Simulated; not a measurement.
**Formation energy of Ta3N5 (Cmcm) from the elements: levels of theory**

Consider the formation energy of Ta3N5 (Cmcm) from the elements. Reaction: 3 Ta (bcc) + 5/2 N2 (gas) → Ta3N5 (Cmcm). A negative value means that the right-hand side lies lower. The value is per atom of the solid.

Ta3N5 (Cmcm), 16 atoms in the primitive cell. Conventional cell: a = 3.901 Å, b = 10.304 Å, c = 10.340 Å, α = β = γ = 90.00°.

Method: PAW, neutral cells at 0 K with nuclei at rest, on structures from PBE. The program runs with its default PAW set. Other levels take these structures, unless marked own geometry. The lattices are those relaxed with PBE, so at other levels the solids can be strained, which adds to the spread. LDA and PBEsol were run without a dispersion term. For r2SCAN a D4 term was computed beside it and is taken off where the name lacks it. The runs are scalar-relativistic, without spin-orbit coupling.

| Level | value (eV/atom) |
|---|---|
| LDA | [?] |
| PBEsol | -1.15 |
| r2SCAN+D4 | [?] |
| r2SCAN (own geometry) | -1.27 |

Problem. Complete the blanks.

Solution. 
- LDA, value (eV/atom): -1.34
- r2SCAN+D4, value (eV/atom): -1.33

The levels shown span 0.19 eV/atom, from LDA (-1.34) to PBEsol (-1.15).

Rough cost of one single point on Ta3N5 (Cmcm), against PBEsol's on the same shared machine and with each level's own mesh and cutoff: r2SCAN within a factor of 2.
